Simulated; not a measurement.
Take SrO in the rock salt structure (space group Fm-3m, No. 225; a = 5.195 Å) as the base. Axes: x, y, z lie along the cube axes.

All numbers come from plane-wave PAW DFT at the PBE level (unnamed code 420 eV), no SOC.

Base values:

| Quantity | Value |
|---|---|
| Pressure | 0.00 GPa |
| Valley order | X along ⟨100⟩ 3.33 eV; Γ 3.79 eV |
| Volume per atom | 17.52 Å³ |

The change: biaxial strain −3.00 %, plane normal [001], relaxed out of plane (Cartesian); in-plane vectors clamped, the third vector and the atoms free.

Question: What does the calculation give for the pressure, valley order and volume per atom after the change?

Answer: The pressure (mean of the normal stresses, compression positive) goes from zero to 4.42 GPa; the valley order (the lowest conduction-band minima on the path, energy above the VBM, named in the base's zone) goes from X along ⟨100⟩ 3.33 eV; Γ 3.79 eV to X along [100] 3.21 eV; X along [001] 3.37 eV; Γ 3.97 eV; the volume per atom shrinks by 0.72 Å³ (17.52 Å³ → 16.80 Å³).

The levels and masses belong to the bands next to the band gap. Stability against distortions was not tested.
